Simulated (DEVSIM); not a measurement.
System: Co/ZrO2/SiO2/n-Si capacitor, at 300 K.

Layer 1 from the left is ZrO2, thickness (nm) 11.0. Layer 2 from the left is SiO2, thickness (nm) 1.10. Layer 3 from the left is Si, thickness (nm) 490, Nd (cm⁻³) 2.8e18.

Metal gate on the left, work function 5 eV. Fixed charge at the semiconductor interface 8.7e10 cm⁻² (in units of +e); interface traps 1.2e11 cm⁻² eV⁻¹, uniform in energy, neutral level at 0.5 of the gap above the valence band.

Constants are typed, rounded textbook-type inputs, not results; the design itself was drawn at random and stands for no fabricated device. Values at 300 K.

ZrO2: gap (eV) 5.7, affinity (eV) 2.6, permittivity 25. SiO2: gap (eV) 9, affinity (eV) 0.9, permittivity 3.9. Si: gap (eV) 1.124, affinity (eV) 4.05, permittivity 11.7, Nc (cm⁻³) 2.86e19, Nv (cm⁻³) 3.1e19.

DEVSIM, 1D Poisson equation in equilibrium, Boltzmann statistics, complete ionisation; no quantum confinement or tunnelling. Metal contacts follow the ideal Schottky-Mott rule: no Fermi-level pinning, no interface dipoles.

**Question.** What does the simulation give for the flat-band voltage, the minimum of the low-frequency capacitance, the threshold voltage (band bending 2φF)?

**Answer.** flat-band voltage 0.89 V; minimum of the low-frequency capacitance 0.380 μF/cm²; threshold voltage (band bending 2φF) -0.92 V.
